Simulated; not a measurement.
Start of a relaxation of Cd(Se,Te) alloy cell Cd8Se5Te3 (zinc blende start), prepared with a machine-learned potential:

```xyz
16
Lattice="0.0010 6.3674 6.3674 6.3674 0.0010 6.3674 6.3674 6.3674 0.0010" Properties=species:S:1:pos:R:3 pbc="T T T"
Cd    -0.0735    -0.0735    -0.0871
Cd     3.2601     3.2601     0.0769
Cd     3.3390     0.0064     3.1896
Cd     6.2939     3.0971     3.1107
Cd     0.0064     3.3390     3.1897
Cd     3.0971     6.2939     3.1107
Cd     3.1773     3.1773     6.3605
Cd     6.3739     6.3739     6.5232
Te     1.5601     1.5601     1.5935
Se     4.8069     4.8069     1.6237
Se     4.7733     1.6247     4.8079
Te     7.9276     4.7777     4.7444
Se     1.6247     4.7733     4.8079
Te     4.7777     7.9276     4.7444
Se     4.7426     4.7426     7.9258
Se     7.9921     7.9921     7.9576
```

These are PBE (plane waves to 420 eV, PAW) values and carry that method's errors. No spin–orbit coupling. Its k-point mesh 4×4×4, Fermi–Dirac width 0.01 eV.

Held fixed: nothing of the cell; free forces relaxed under 0.03 eV/Å.

What does it relax into, and how much energy is released?

The energy falls by 0.044 eV, and the end has space group R3m, which the start had and the run cannot lower.

```xyz
16
Lattice="-0.0028 6.3563 6.3563 6.3563 -0.0028 6.3563 6.3563 6.3563 -0.0028" Properties=species:S:1:pos:R:3 pbc="T T T"
Cd    -0.0584    -0.0584    -0.0694
Cd     3.2429     3.2429     0.0634
Cd     3.3034     0.0014     3.1810
Cd     6.2979     3.1073     3.1183
Cd     0.0014     3.3034     3.1810
Cd     3.1073     6.2979     3.1183
Cd     3.1681     3.1681     6.3476
Cd     6.3577     6.3577     6.4801
Te     1.5751     1.5751     1.5908
Se     4.7834     4.7834     1.6039
Se     4.7692     1.5963     4.7758
Te     7.9314     4.7676     4.7518
Se     1.5963     4.7692     4.7758
Te     4.7676     7.9314     4.7518
Se     4.7533     4.7533     7.9329
Se     7.9526     7.9526     7.9459
```
